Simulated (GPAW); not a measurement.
Worked example: self-consistent single point of Cs (Fm-3m, 1 atom in the cell) in GPAW.

Level of theory: LDA (Perdew-Wang 92), GPAW PAW datasets LDA (gpaw-data 1.0.1) (plane waves; GPAW).

```xyz
1
Lattice="0.0000 3.9483 3.9483 3.9483 0.0000 3.9483 3.9483 3.9483 0.0000" Properties=species:S:1:pos:R:3 pbc="T T T"
Cs     0.0000     0.0000     0.0000
```

Reference input (self-consistent single point, DFT PBE, plane waves, GPAW PAW datasets PBE (gpaw-data 1.0.1)): mode = pw; ecut = 600 eV; xc = PBE; kpts = 10 10 10; mesh shift (steps) = 0 0 0; occupations.name = methfessel-paxton; occupations.width = 0.272 eV; occupations.order = 0; nbands = -5; symmetry.symmorphic = false; symmetry.tolerance = 0.0005; maxiter = 120. This run's input differs from it in these lines:

```diff
@@ -12,3 +12,3 @@
 calc = GPAW(mode=PW(600),
-            xc='PBE',
+            xc='LDA',
             kpts={'size': (10, 10, 10), 'gamma': True},
```

Its files differ too (potentials: GPAW PAW datasets LDA (gpaw-data 1.0.1)).

The program printed (abridged):

```
     iter     time        total  log10-change:
                         energy   eigst   dens
iter:   1 --:--:--    -1.274708
iter:   2 --:--:--    -1.234539   -2.12  -1.03
iter:   3 --:--:--    -0.946189   -1.67  -1.08
iter:   4 --:--:--    -0.947794   -3.24  -1.68
iter:   5 --:--:--    -0.954219   -3.46  -1.69
iter:   6 --:--:--    -0.939039   -3.07  -1.71
iter:   7 --:--:--    -0.939058   -4.40  -2.56
iter:   8 --:--:--    -0.939147c  -5.10  -2.59
iter:   9 --:--:--    -0.939032c  -4.16  -2.54
iter:  10 --:--:--    -0.938970c  -5.48  -2.82
iter:  11 --:--:--    -0.938969c  -6.49  -3.67
iter:  12 --:--:--    -0.938970c  -6.69  -3.86
iter:  13 --:--:--    -0.938970c  -7.42c -3.67
iter:  14 --:--:--    -0.938970c  -7.26  -4.00c
iter:  15 --:--:--    -0.938970c  -8.35c -4.68c
Converged after 15 iterations.

Dipole moment: (-0.000000, -0.000000, -0.000000) |e|*Ang

Energy contributions relative to reference atoms: (reference = -211634.265266)

Kinetic:         -0.380759
Potential:       +0.373022
External:        +0.000000
XC:              -0.898263
Entropy (-ST):   -0.045619
Local:           -0.010161
SIC:             +0.000000
--------------------------
Free energy:     -0.961779
Extrapolated:    -0.938970

Showing only first 2 kpts
 Kpt  Band  Eigenvalues  Occupancy
  0     2     -9.14039    2.00000
  0     3     -9.14039    2.00000
  0     4     -0.13278    2.00000
  0     5      3.84405    0.00000

  1     2     -9.14425    2.00000
  1     3     -9.14425    2.00000
  1     4     -0.00169    2.00000
  1     5      3.62995    0.00000

Fermi level: 1.47299

No gap
No difference between direct/indirect transitions
Energy (eV): -0.93897

Forces in eV/Ang:
  0 Cs   -0.00000    0.00000    0.00000

Stress tensor:
     0.002485    -0.000000    -0.000000
    -0.000000     0.002485    -0.000000
    -0.000000    -0.000000     0.002485
Stress (GPa, Voigt): [ 0.3982  0.3982  0.3982 -0.     -0.     -0.    ]
```

The run converged in 15 iterations. GPAW prints stress with tension positive. Against the reference run the pressure goes from -0.08 to -0.40 GPa.

The starting cell comes from a database of computed structures (which also holds hypothetical and non-ambient phases and stackings), without a prior relaxation at this level.
